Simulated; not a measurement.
Consider La2O3 (space group P-3m1, No. 164; a = 3.906 Å, c = 6.040 Å). Axes: x lies along a and z along c of the hexagonal cell.

The change: compressive biaxial strain of 1.39 % in the plane normal to [001], as in epitaxy on a mismatched substrate; the out-of-plane cell vector and the atoms relax.

Method: PBEsol, no SOC.

Base, band edges from the VBM, which lies on the line H–A with L almost level (valence, conduction): K -0.09, 3.77; H -0.22, 4.20; M -0.32, 3.79; L 0.00, 4.40; A -0.32, 4.68; Γ -0.16, 4.25 eV.

Task: Give the band edges at the high-symmetry points of the new zone, measured from its valence-band maximum.

Result: 
```tsv
point	valence edge (eV)	conduction edge (eV)
Γ	-0.19	4.27
M	-0.37	3.77
K	0.00	3.84
A	-0.39	4.73
L	-0.09	4.33
H	-0.20	4.24
```

The gap is 3.77 eV, indirect, K → M.

Stability against distortions was not tested. The base started in C2/m and relaxed to P-3m1 at this level.
